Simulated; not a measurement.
Band structure of a (101) slab of PbTiO3 (cut from a parent of space group no. 99; 15 atoms in the cell).

```
CELL_PARAMETERS angstrom
      3.84969     0.00000     0.00000
      0.00000     5.62149     0.00000
      0.00000     0.00000    23.10500
ATOMIC_POSITIONS crystal
  Ti 0.50000 0.15006 0.39865
  Ti 0.50000 0.68108 0.52165
  Ti 0.50000 0.21211 0.64465
  Pb 0.00000 0.62988 0.39397
  Pb 0.00000 0.16090 0.51697
  Pb 0.00000 0.69193 0.63998
  O  0.50000 0.92384 0.34625
  O  0.50000 0.42384 0.34625
  O  0.00000 0.18935 0.40775
  O  0.50000 0.45487 0.46925
  O  0.50000 0.95487 0.46925
  O  0.00000 0.72038 0.53075
  O  0.50000 0.98589 0.59225
  O  0.50000 0.48589 0.59225
  O  0.00000 0.25140 0.65375
```

Level of theory: PBE, PAW files (plane waves).

Settings: basis.ecutwfc = 30.9 Ry; kpoints.mp_grid.grid = 3 2 1; hamiltonian.xc = pbe; hamiltonian.pseudopotentials = {kind: paw} (the program's default PAW files); scf.occupations.method = cold; scf.occupations.width = 0.0073 Ry; kpoints.band_path.npoints = 10.

The starting cell has typed, rounded lattice constants, without a prior relaxation at this level. The slab is cut from that crystal, and its faces are unrelaxed. Its lattice was rescaled in the plane by a random factor within 2.5 % of one. Spin-orbit coupling is off. Spin polarisation is off, so a magnetic state, if there is one, cannot be reached. The two faces of this cut differ, and no dipole correction was used.

Levels in eV from the Fermi level, bands 63 to 70:
| point | 63 | 64 | 65 | 66 | 67 | 68 | 69 | 70 |
|---|---|---|---|---|---|---|---|---|
| Γ | -1.03 | -0.71 | -0.64 | -0.08 | 0.08 | 0.57 | 0.81 | 1.20 |
| X | -0.97 | -0.33 | -0.32 | -0.02 | 0.02 | 0.86 | 1.48 | 1.52 |
| S | -1.00 | -0.63 | -0.60 | -0.20 | 0.06 | 0.78 | 1.12 | 1.61 |
| Y | -1.04 | -0.82 | -0.48 | 0.11 | 0.14 | 0.25 | 0.78 | 1.03 |

Bands cross the Fermi level along this path, so the cell is metallic at this level.

Keys are those of the program.
